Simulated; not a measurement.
## A computed series for SrCl2: pressure series

The reference is SrCl₂ in the fluorite structure (space group Fm-3m, No. 225; a = 6.9078 Å).

Cell and atoms are relaxed at each pressure.

Method: PBEsol, spin-orbit coupling left out.

```json
[
 {"case": "base", "band gap": "5.25 eV", "lattice parameter a": "6.908 Å", "electron mass": "0.37 mₑ (at Γ)"},
 {"case": "pressure −2 GPa", "band gap": "5.03 eV", "lattice parameter a": "7.047 Å", "electron mass": "0.38 mₑ (at Γ)"},
 {"case": "pressure −1 GPa", "band gap": "5.15 eV", "lattice parameter a": "6.972 Å", "electron mass": "0.37 mₑ (at Γ)"},
 {"case": "pressure 0.3 GPa", "band gap": "5.28 eV", "lattice parameter a": "6.890 Å", "electron mass": "0.37 mₑ (at Γ)"},
 {"case": "pressure 0.7 GPa", "band gap": "5.32 eV", "lattice parameter a": "6.867 Å", "electron mass": "0.37 mₑ (at Γ)"},
 {"case": "pressure 1.5 GPa", "band gap": "5.31 eV", "lattice parameter a": "6.825 Å", "electron mass": "0.94 mₑ along k, 0.61 mₑ across (at X)"},
 {"case": "pressure 3 GPa", "band gap": "5.28 eV", "lattice parameter a": "___", "electron mass": "___"},
 {"case": "pressure 5 GPa", "band gap": "5.23 eV", "lattice parameter a": "6.673 Å", "electron mass": "0.90 mₑ along k, 0.59 mₑ across (at X)"},
 {"case": "pressure 7.5 GPa", "band gap": "5.18 eV", "lattice parameter a": "6.588 Å", "electron mass": "0.88 mₑ along k, 0.57 mₑ across (at X)"},
 {"case": "pressure 10 GPa", "band gap": "5.13 eV", "lattice parameter a": "6.514 Å", "electron mass": "0.86 mₑ along k, 0.56 mₑ across (at X)"}
]
```

Q: What belongs in the blanks?

A: 
- pressure 3 GPa, lattice parameter a: 6.754 Å
- pressure 3 GPa, electron mass: 0.92 mₑ along k, 0.60 mₑ across (at X)

Load acts through the strain it causes; cell and atoms are relaxed under it. Masses are band curvatures over ±0.01 Å⁻¹ around the edge. Along k means along the line from Γ to the band edge. No phonon test of stability was made. No other phases were tried under pressure.
